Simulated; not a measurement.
Related cells compared by their Bader charge of H.

Cell A: a slab of Pt (fcc, Fm-3m) cut along (111), 37 atoms, hexagonal cell of 8.43 Å (61.5 Å²), symmetry P3m1 within 0.02 Å, 7.8 Å thick under 16 Å of vacuum, in-plane vectors held at the crystal's; planes from bottom to top: Pt9 × 4 | H; added, foreign or displaced atoms, above the top plane: H bound to 3 Pt at 1.86 Å; spin state with PBE: run without spin, k-point mesh 5×5×1.
```yaml
crystal:
  lattice:
    - [8.42551, 0.00000, 0.00000]
    - [4.21276, 7.29671, 0.00000]
    - [0.00000, 0.00000, 23.80449]
  atoms:
    - { symbol: Pt, position: [0.99990, 0.00020, 0.33602] }
    - { symbol: Pt, position: [0.33312, 0.99978, 0.33601] }
    - { symbol: Pt, position: [0.66710, 0.99978, 0.33601] }
    - { symbol: Pt, position: [0.99987, 0.33340, 0.33632] }
    - { symbol: Pt, position: [0.33312, 0.33377, 0.33601] }
    - { symbol: Pt, position: [0.66673, 0.33340, 0.33632] }
    - { symbol: Pt, position: [0.99990, 0.66657, 0.33602] }
    - { symbol: Pt, position: [0.33353, 0.66657, 0.33602] }
    - { symbol: Pt, position: [0.66673, 0.66654, 0.33632] }
    - { symbol: Pt, position: [0.11106, 0.11125, 0.43282] }
    - { symbol: Pt, position: [0.44444, 0.11111, 0.43227] }
    - { symbol: Pt, position: [0.77769, 0.11125, 0.43282] }
    - { symbol: Pt, position: [0.11106, 0.44436, 0.43282] }
    - { symbol: Pt, position: [0.44458, 0.44436, 0.43282] }
    - { symbol: Pt, position: [0.77778, 0.44444, 0.43339] }
    - { symbol: Pt, position: [0.11111, 0.77778, 0.43250] }
    - { symbol: Pt, position: [0.44458, 0.77773, 0.43282] }
    - { symbol: Pt, position: [0.77769, 0.77773, 0.43282] }
    - { symbol: Pt, position: [0.88872, 0.22256, 0.52882] }
    - { symbol: Pt, position: [0.22162, 0.22252, 0.52808] }
    - { symbol: Pt, position: [0.55585, 0.22252, 0.52808] }
    - { symbol: Pt, position: [0.88872, 0.55539, 0.52882] }
    - { symbol: Pt, position: [0.22221, 0.55557, 0.52780] }
    - { symbol: Pt, position: [0.55589, 0.55539, 0.52882] }
    - { symbol: Pt, position: [0.88891, 0.88888, 0.52780] }
    - { symbol: Pt, position: [0.22221, 0.88888, 0.52780] }
    - { symbol: Pt, position: [0.55585, 0.88829, 0.52808] }
    - { symbol: Pt, position: [0.00111, 0.99779, 0.62472] }
    - { symbol: Pt, position: [0.33325, 0.99992, 0.62470] }
    - { symbol: Pt, position: [0.66684, 0.99992, 0.62470] }
    - { symbol: Pt, position: [0.00607, 0.33030, 0.62668] }
    - { symbol: Pt, position: [0.33325, 0.33350, 0.62470] }
    - { symbol: Pt, position: [0.66363, 0.33030, 0.62668] }
    - { symbol: Pt, position: [0.00111, 0.66777, 0.62472] }
    - { symbol: Pt, position: [0.33112, 0.66777, 0.62472] }
    - { symbol: Pt, position: [0.66363, 0.67273, 0.62668] }
    - { symbol: H, position: [0.77778, 0.44444, 0.66184] }
```

Cell B: a slab of composition Al32HO48, 81 atoms, rectangular cell of 8.07 × 8.41 Å (67.9 Å²), symmetry P1 within 0.02 Å, 10.2 Å thick under 16 Å of vacuum, in-plane vectors held at the given values, so it may be strained; planes from bottom to top: Al4O6 × 7 | Al4HO6; a model cell; spin state with PBE: net moment 1.0 μB a cell, k-point mesh 3×3×1.
```yaml
crystal:
  lattice:
    - [8.06800, 0.00000, 0.00000]
    - [0.00000, 8.41300, 0.00000]
    - [0.00000, 0.00000, 26.51399]
  atoms:
    - { symbol: Al, position: [0.85516, 0.75044, 0.45684] }
    - { symbol: Al, position: [0.10876, 0.24971, 0.41534] }
    - { symbol: Al, position: [0.47684, 0.24995, 0.35007] }
    - { symbol: Al, position: [0.43064, 0.74990, 0.30578] }
    - { symbol: Al, position: [0.83718, 0.74981, 0.34715] }
    - { symbol: Al, position: [0.12432, 0.24992, 0.31476] }
    - { symbol: Al, position: [0.25017, 0.74965, 0.41966] }
    - { symbol: Al, position: [0.72850, 0.24965, 0.45937] }
    - { symbol: Al, position: [0.37202, 0.07742, 0.46267] }
    - { symbol: Al, position: [0.59931, 0.56771, 0.40599] }
    - { symbol: Al, position: [0.59910, 0.93185, 0.40554] }
    - { symbol: Al, position: [0.37179, 0.42151, 0.46282] }
    - { symbol: Al, position: [0.13283, 0.57747, 0.32503] }
    - { symbol: Al, position: [0.84836, 0.08390, 0.35108] }
    - { symbol: Al, position: [0.84839, 0.41579, 0.35127] }
    - { symbol: Al, position: [0.13286, 0.92214, 0.32497] }
    - { symbol: O, position: [0.12445, 0.74984, 0.36456] }
    - { symbol: O, position: [0.90100, 0.25001, 0.30663] }
    - { symbol: O, position: [0.34804, 0.24986, 0.41288] }
    - { symbol: O, position: [0.61955, 0.74944, 0.45767] }
    - { symbol: O, position: [0.09185, 0.74881, 0.46694] }
    - { symbol: O, position: [0.87245, 0.24980, 0.40741] }
    - { symbol: O, position: [0.33018, 0.25001, 0.30172] }
    - { symbol: O, position: [0.60099, 0.74998, 0.34875] }
    - { symbol: O, position: [0.09820, 0.40532, 0.36240] }
    - { symbol: O, position: [0.91444, 0.91532, 0.30914] }
    - { symbol: O, position: [0.91437, 0.58419, 0.30924] }
    - { symbol: O, position: [0.09815, 0.09437, 0.36228] }
    - { symbol: O, position: [0.37330, 0.92019, 0.41175] }
    - { symbol: O, position: [0.59886, 0.41850, 0.45812] }
    - { symbol: O, position: [0.59884, 0.08093, 0.45761] }
    - { symbol: O, position: [0.37335, 0.57909, 0.41203] }
    - { symbol: O, position: [0.13047, 0.40422, 0.46827] }
    - { symbol: O, position: [0.82825, 0.90111, 0.40191] }
    - { symbol: O, position: [0.82835, 0.59866, 0.40208] }
    - { symbol: O, position: [0.13075, 0.09461, 0.46782] }
    - { symbol: O, position: [0.31462, 0.91368, 0.29177] }
    - { symbol: O, position: [0.62090, 0.41441, 0.35532] }
    - { symbol: O, position: [0.62089, 0.08535, 0.35497] }
    - { symbol: O, position: [0.31468, 0.58598, 0.29188] }
    - { symbol: Al, position: [0.87164, 0.74931, 0.66037] }
    - { symbol: Al, position: [0.09334, 0.26107, 0.63048] }
    - { symbol: Al, position: [0.48097, 0.24818, 0.56796] }
    - { symbol: Al, position: [0.48351, 0.74932, 0.51363] }
    - { symbol: Al, position: [0.84573, 0.74984, 0.56281] }
    - { symbol: Al, position: [0.11308, 0.24874, 0.51832] }
    - { symbol: Al, position: [0.22447, 0.75368, 0.62782] }
    - { symbol: Al, position: [0.68798, 0.25899, 0.65957] }
    - { symbol: Al, position: [0.35626, 0.08666, 0.67105] }
    - { symbol: Al, position: [0.59565, 0.58676, 0.62576] }
    - { symbol: Al, position: [0.59857, 0.91857, 0.62516] }
    - { symbol: Al, position: [0.34425, 0.42516, 0.67009] }
    - { symbol: Al, position: [0.11928, 0.57822, 0.51858] }
    - { symbol: Al, position: [0.84319, 0.07710, 0.56466] }
    - { symbol: Al, position: [0.84328, 0.42230, 0.56517] }
    - { symbol: Al, position: [0.11869, 0.92062, 0.51824] }
    - { symbol: O, position: [0.10852, 0.74964, 0.56685] }
    - { symbol: O, position: [0.84898, 0.25026, 0.51766] }
    - { symbol: O, position: [0.34077, 0.24974, 0.62133] }
    - { symbol: O, position: [0.65390, 0.75231, 0.67003] }
    - { symbol: O, position: [0.07516, 0.77992, 0.67572] }
    - { symbol: O, position: [0.86595, 0.25086, 0.61981] }
    - { symbol: O, position: [0.35884, 0.24942, 0.51297] }
    - { symbol: O, position: [0.60643, 0.74835, 0.56981] }
    - { symbol: O, position: [0.08020, 0.40586, 0.56549] }
    - { symbol: O, position: [0.87676, 0.90551, 0.51507] }
    - { symbol: O, position: [0.87710, 0.59172, 0.51603] }
    - { symbol: O, position: [0.07905, 0.09108, 0.56476] }
    - { symbol: O, position: [0.37113, 0.91243, 0.63234] }
    - { symbol: O, position: [0.57756, 0.42717, 0.67796] }
    - { symbol: O, position: [0.58874, 0.08263, 0.67577] }
    - { symbol: O, position: [0.36929, 0.59608, 0.63093] }
    - { symbol: O, position: [0.13173, 0.40886, 0.67644] }
    - { symbol: O, position: [0.83801, 0.90976, 0.61225] }
    - { symbol: O, position: [0.84042, 0.59073, 0.61339] }
    - { symbol: O, position: [0.12981, 0.09246, 0.67605] }
    - { symbol: O, position: [0.34623, 0.91551, 0.51103] }
    - { symbol: O, position: [0.61692, 0.41167, 0.57890] }
    - { symbol: O, position: [0.61616, 0.08387, 0.57553] }
    - { symbol: O, position: [0.34668, 0.58257, 0.51141] }
    - { symbol: H, position: [0.08649, 0.98060, 0.67645] }
```

Computed with an electronic-structure code (plane waves, PAW), its PAW set soft_1, cutoff 420 eV. The structures are at rest with PBE, within the held lattices. Neutral cells; Fermi-Dirac smearing of at most 0.10 eV in the solids, energies taken to zero width. Larger cells are relaxed from a start prepared with the learned potential CHGNet, on a coarser mesh till forces fall under 0.03 eV/Å, which some starts already meet. No structure search was made; lower ones may exist. Spin-orbit coupling is left out. No search over spin orders was made beyond those shown. No correction for cell size. A dispersion term ran beside these levels; it doesn't touch the electrons. Electrons of density maxima off the nuclei are shared among the atoms. Mean over the atoms, with the range where they differ; positive means electrons lost.

Problem. What does PBE give for the Bader charge of H of each cell (e)?

Solution. 
```csv
system,PBE
A,-0.06
B,0.60
```

With PBE the value of B exceeds that of A by 0.66 e.

The program is a first-principles code.
